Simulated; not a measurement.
Start of a relaxation of C/BN (001) superlattice on BN, mixed-cation interfaces in a 1x2 pattern:

```yaml
crystal:
  lattice:
    - [2.56304, 0.00000, 0.00000]
    - [0.00000, 5.12608, 0.00000]
    - [0.00000, 0.00000, 21.44266]
  atoms:
    - { symbol: B, position: [0.00000, 0.00000, 0.00000] }
    - { symbol: C, position: [0.00000, 0.50000, 0.00000] }
    - { symbol: C, position: [0.50000, 0.00000, 0.04107] }
    - { symbol: C, position: [0.50000, 0.50000, 0.04107] }
    - { symbol: C, position: [0.50000, 0.25000, 0.08215] }
    - { symbol: C, position: [0.50000, 0.75000, 0.08215] }
    - { symbol: C, position: [0.00000, 0.25000, 0.12322] }
    - { symbol: C, position: [0.00000, 0.75000, 0.12322] }
    - { symbol: C, position: [0.00000, 0.00000, 0.16429] }
    - { symbol: C, position: [0.00000, 0.50000, 0.16429] }
    - { symbol: C, position: [0.50000, 0.00000, 0.20536] }
    - { symbol: C, position: [0.50000, 0.50000, 0.20536] }
    - { symbol: C, position: [0.50000, 0.25000, 0.24644] }
    - { symbol: C, position: [0.50000, 0.75000, 0.24644] }
    - { symbol: C, position: [0.00000, 0.25000, 0.28751] }
    - { symbol: C, position: [0.00000, 0.75000, 0.28751] }
    - { symbol: C, position: [0.00000, 0.00000, 0.32858] }
    - { symbol: C, position: [0.00000, 0.50000, 0.32858] }
    - { symbol: C, position: [0.50000, 0.00000, 0.36966] }
    - { symbol: C, position: [0.50000, 0.50000, 0.36966] }
    - { symbol: C, position: [0.50000, 0.25000, 0.41073] }
    - { symbol: C, position: [0.50000, 0.75000, 0.41073] }
    - { symbol: C, position: [0.00000, 0.25000, 0.45180] }
    - { symbol: C, position: [0.00000, 0.75000, 0.45180] }
    - { symbol: B, position: [0.00000, 0.00000, 0.49287] }
    - { symbol: C, position: [0.00000, 0.50000, 0.49287] }
    - { symbol: N, position: [0.50000, 0.00000, 0.53514] }
    - { symbol: N, position: [0.50000, 0.50000, 0.53514] }
    - { symbol: B, position: [0.50000, 0.25000, 0.57740] }
    - { symbol: B, position: [0.50000, 0.75000, 0.57740] }
    - { symbol: N, position: [0.00000, 0.25000, 0.61966] }
    - { symbol: N, position: [0.00000, 0.75000, 0.61966] }
    - { symbol: B, position: [0.00000, 0.00000, 0.66192] }
    - { symbol: B, position: [0.00000, 0.50000, 0.66192] }
    - { symbol: N, position: [0.50000, 0.00000, 0.70418] }
    - { symbol: N, position: [0.50000, 0.50000, 0.70418] }
    - { symbol: B, position: [0.50000, 0.25000, 0.74644] }
    - { symbol: B, position: [0.50000, 0.75000, 0.74644] }
    - { symbol: N, position: [0.00000, 0.25000, 0.78870] }
    - { symbol: N, position: [0.00000, 0.75000, 0.78870] }
    - { symbol: B, position: [0.00000, 0.00000, 0.83096] }
    - { symbol: B, position: [0.00000, 0.50000, 0.83096] }
    - { symbol: N, position: [0.50000, 0.00000, 0.87322] }
    - { symbol: N, position: [0.50000, 0.50000, 0.87322] }
    - { symbol: B, position: [0.50000, 0.25000, 0.91548] }
    - { symbol: B, position: [0.50000, 0.75000, 0.91548] }
    - { symbol: N, position: [0.00000, 0.25000, 0.95774] }
    - { symbol: N, position: [0.00000, 0.75000, 0.95774] }
```

All values below come from PBE (plane waves to 420 eV, PAW). No spin–orbit coupling. Its k-point mesh 9×5×1, Fermi–Dirac width 0.01 eV.

Held fixed: cell quantities a, b, angles; free forces relaxed under 0.025 eV/Å.

Q: What does it relax into, and how much energy is released?

A: The energy falls by 0.351 eV, and the end has space group Pmm2, which the start had and the run cannot lower.

```yaml
crystal:
  lattice:
    - [2.56304, 0.00000, 0.00000]
    - [0.00000, 5.12608, 0.00000]
    - [0.00000, 0.00000, 21.57179]
  atoms:
    - { symbol: B, position: [0.00000, 0.00000, 0.99990] }
    - { symbol: C, position: [0.00000, 0.50000, 0.99777] }
    - { symbol: C, position: [0.50000, 0.00000, 0.04105] }
    - { symbol: C, position: [0.50000, 0.50000, 0.03926] }
    - { symbol: C, position: [0.50000, 0.24930, 0.08140] }
    - { symbol: C, position: [0.50000, 0.75070, 0.08140] }
    - { symbol: C, position: [0.00000, 0.25236, 0.12270] }
    - { symbol: C, position: [0.00000, 0.74764, 0.12270] }
    - { symbol: C, position: [0.00000, 0.00000, 0.16359] }
    - { symbol: C, position: [0.00000, 0.50000, 0.16424] }
    - { symbol: C, position: [0.50000, 0.00000, 0.20493] }
    - { symbol: C, position: [0.50000, 0.50000, 0.20541] }
    - { symbol: C, position: [0.50000, 0.24935, 0.24641] }
    - { symbol: C, position: [0.50000, 0.75065, 0.24641] }
    - { symbol: C, position: [0.00000, 0.24941, 0.28766] }
    - { symbol: C, position: [0.00000, 0.75059, 0.28766] }
    - { symbol: C, position: [0.00000, 0.00000, 0.32932] }
    - { symbol: C, position: [0.00000, 0.50000, 0.32850] }
    - { symbol: C, position: [0.50000, 0.00000, 0.37078] }
    - { symbol: C, position: [0.50000, 0.50000, 0.36951] }
    - { symbol: C, position: [0.50000, 0.25334, 0.41138] }
    - { symbol: C, position: [0.50000, 0.74666, 0.41138] }
    - { symbol: C, position: [0.00000, 0.25400, 0.45274] }
    - { symbol: C, position: [0.00000, 0.74600, 0.45274] }
    - { symbol: B, position: [0.00000, 0.00000, 0.49572] }
    - { symbol: C, position: [0.00000, 0.50000, 0.49183] }
    - { symbol: N, position: [0.50000, 0.00000, 0.53865] }
    - { symbol: N, position: [0.50000, 0.50000, 0.53511] }
    - { symbol: B, position: [0.50000, 0.24614, 0.57846] }
    - { symbol: B, position: [0.50000, 0.75386, 0.57846] }
    - { symbol: N, position: [0.00000, 0.25252, 0.62049] }
    - { symbol: N, position: [0.00000, 0.74748, 0.62049] }
    - { symbol: B, position: [0.00000, 0.00000, 0.66220] }
    - { symbol: B, position: [0.00000, 0.50000, 0.66272] }
    - { symbol: N, position: [0.50000, 0.00000, 0.70421] }
    - { symbol: N, position: [0.50000, 0.50000, 0.70479] }
    - { symbol: B, position: [0.50000, 0.24933, 0.74647] }
    - { symbol: B, position: [0.50000, 0.75067, 0.74647] }
    - { symbol: N, position: [0.00000, 0.24891, 0.78850] }
    - { symbol: N, position: [0.00000, 0.75109, 0.78850] }
    - { symbol: B, position: [0.00000, 0.00000, 0.83099] }
    - { symbol: B, position: [0.00000, 0.50000, 0.82995] }
    - { symbol: N, position: [0.50000, 0.00000, 0.87355] }
    - { symbol: N, position: [0.50000, 0.50000, 0.87149] }
    - { symbol: B, position: [0.50000, 0.25444, 0.91450] }
    - { symbol: B, position: [0.50000, 0.74556, 0.91450] }
    - { symbol: N, position: [0.00000, 0.25868, 0.95603] }
    - { symbol: N, position: [0.00000, 0.74132, 0.95603] }
```
